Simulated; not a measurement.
Take SiS₂ (space group Ibam, No. 72; made of chains) as the base.

```
SiS2
1.0
   -2.90154     4.94591     2.77276
    2.90154    -4.94591     2.77276
    2.90154     4.94591    -2.77276
S Si
4 2
Cartesian
  1.74282   3.81044   2.77276
  1.15872  -1.13547   2.77276
  1.74282   6.08138   0.00000
  1.15872   1.13547   0.00000
  0.00000   0.00000   4.15913
  0.00000   0.00000   1.38638
```

Level of theory: plane-wave PAW DFT at the r2SCAN level (unnamed code 500 eV), without spin-orbit coupling.

For the base:

The width of the top valence band is 0.83 eV. The band gap is 3.31 eV. The gap character is indirect, Σ₀–Γ (22 % along) → k = (3/8, 3/8, -3/8) in the run's primitive reciprocal basis and the density is 1.92 g/cm³. The smallest direct gap comes out as 3.61 eV.

Now apply this change: full substitution Si → Be; the structure is relaxed again.

Tabulated Pauling electronegativity and covalent radius: Si 1.90, 1.11 Å; Be 1.57, 0.96 Å.

Problem. What happens to the width of the top valence band, band gap, gap character, density and smallest direct gap?

Solution. The width of the top valence band rises by 0.75 eV to 1.58 eV; the band gap shrinks by 1.44 eV (3.31 eV → 1.87 eV); the gap character becomes indirect, T → X–F₀ (25 % along) (base: indirect, Σ₀–Γ (22 % along) → k = (3/8, 3/8, -3/8) in the run's primitive reciprocal basis); the density goes up by 0.50 g/cm³, from 1.92 g/cm³ to 2.42 g/cm³; the smallest direct gap decreases by 1.17 eV, from 3.61 eV to 2.44 eV.

No phonon test of stability was made. As relaxed here, BeS2 is a hypothetical phase, not in the database extracts checked. On relaxing, BeS2 kept the space group Ibam, but its sulfur atoms paired up into S–S bonds of 2.15 Å, which SiS2 doesn't have. The changes are therefore those to a disulfide, not of a plain swap in an unchanged structure. No dispersion term is included, though the crystal is made of layers, chains or molecules, so its spacings can come out too wide.
